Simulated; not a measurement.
The structure below was relaxed with PBEsol (PAW, no spin-orbit coupling).

```
CELL_PARAMETERS angstrom
      0.00000     3.30940     3.30940
      3.30940     0.00000     3.30940
      3.30940     3.30940     0.00000
ATOMIC_POSITIONS crystal
  Mg 0.25000 0.25000 0.25000
  Mg 0.75000 0.75000 0.75000
  Os 0.00000 0.00000 0.00000
  H  0.74436 0.25564 0.74436
  H  0.25564 0.74436 0.25564
  H  0.74436 0.25564 0.25564
  H  0.25564 0.74436 0.74436
  H  0.74436 0.74436 0.25564
  H  0.25564 0.25564 0.74436
```

Question: Find the space group and the Wyckoff positions.

Answer: Space group Fm-3m (No. 225); a = b = c = 6.619 Å, α = β = γ = 90.00°

| atom | site | symmetry | x | y | z |
|---|---|---|---|---|---|
| Mg | 8c | -43m | 0.2500 | 0.2500 | 0.2500 |
| Os | 4a | m-3m | 0.0000 | 0.0000 | 0.0000 |
| H | 24e | 4m.m | 0.0000 | 0.0000 | 0.2556 |

Question: Describe the coordination.

Answer: The crystal has 36 atoms in its conventional cell. Cell: a = 6.619 Å, b = 6.619 Å, c = 6.619 Å, α = 90.00°, β = 90.00°, γ = 90.00°. Mg sees twelve H at 2.340 Å and, farther out, 4 Os at 2.866 Å (tetrahedral). Os sees 6 H at 1.692 Å and 8 Mg at 2.866 Å. H is surrounded by 1 Os at 1.692 Å and four Mg at 2.340 Å. (H-H and Mg-Mg contacts left out.)

Swap products start from the parent's structure and symmetry; they can be hypothetical, and stability was not tested.
